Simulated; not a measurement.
A 64-atom cell of Ga on the Zn site (broken-bond start) in zinc-blende ZnSe, charge +1, off equilibrium (a step of a relaxation). Computed with PBE, PAW (plane waves to 420 eV). 2×2×2 shifted k-points, no spin polarisation. The relaxation began from the geometry relaxed at the charge before, with small random moves. Other starts of this defect can end lower.

```
64
Lattice="11.469 0.000 0.000 0.000 0.000 -11.469 0.000 11.469 0.000" Properties=species:S:1:pos:R:3 pbc="T T T"
Ga    -0.040     0.002     0.020
Zn    -0.008     2.903    -2.883
Zn     2.881     2.894     0.003
Zn     2.886     0.017    -2.888
Se     1.425     4.307    -1.430
Se     1.421     1.441    -4.292
Se     4.294     1.439    -1.430
Se     4.293     4.309    -4.288
Zn    -0.006     5.738     0.008
Zn    -0.011     8.582    -2.883
Zn     2.880     8.581     0.015
Zn     2.857     5.741    -2.857
Se     1.463     9.976    -1.504
Se     1.434     7.163    -4.301
Se     4.303     7.172    -1.431
Se     4.306    10.040    -4.303
Zn    -0.007     0.003    -5.727
Zn    -0.019     2.895    -8.567
Zn     2.858     2.875    -5.722
Zn     2.881     0.000    -8.565
Se     1.427     4.314    -7.148
Se     1.506     1.482    -9.975
Se     4.304     1.449    -7.154
Se     4.299     4.314   -10.024
Zn    -0.009     5.746    -5.723
Zn    -0.001     8.584    -8.565
Zn     2.857     8.612    -5.728
Zn     2.861     5.742    -8.586
Se     1.420    10.041    -7.158
Se     1.426     7.180   -10.028
Se     4.288     7.176    -7.163
Se     4.296    10.039   -10.027
Zn     5.722     0.007     0.012
Zn     5.730     2.877    -2.863
Zn     8.564     2.898     0.012
Zn     8.566    -0.002    -2.882
Se     7.148     4.314    -1.433
Se     7.152     1.442    -4.303
Se     9.947     1.484    -1.489
Se    10.023     4.316    -4.306
Zn     5.728     5.740     0.012
Zn     5.725     8.606    -2.867
Zn     8.568     8.591     0.001
Zn     8.593     5.746    -2.865
Se     7.157    10.038    -1.423
Se     7.156     7.181    -4.293
Se    10.024     7.170    -1.426
Se    10.029    10.045    -4.291
Zn     5.726     0.011    -5.731
Zn     5.721     2.878    -8.587
Zn     8.586     2.877    -5.729
Zn     8.563     0.017    -8.567
Se     7.156     4.305    -7.161
Se     7.160     1.441   -10.030
Se    10.020     1.444    -7.157
Se    10.021     4.310   -10.029
Zn     5.730     5.745    -5.727
Zn     5.723     8.605    -8.595
Zn     8.589     8.609    -5.721
Zn     8.593     5.747    -8.592
Se     7.152    10.043    -7.149
Se     7.150     7.162   -10.020
Se    10.024     7.166    -7.147
Se     9.962     9.990   -10.011
```

Which atoms (counted from 1) feel the largest forces, and how much energy is released by the end of this relaxation?


```
atom     Fx     Fy     Fz  size (eV/Å)
----  -----  -----  -----  -----------
Se22  -0.75  -0.41  -0.47         0.97
Se13  -0.36   0.60   0.68         0.97
Se39   0.64  -0.35   0.55         0.91
Se64   0.52   0.46  -0.11         0.71
Zn43  -0.17  -0.22  -0.26         0.38
```
Relaxation lowers the energy by 0.27 eV.
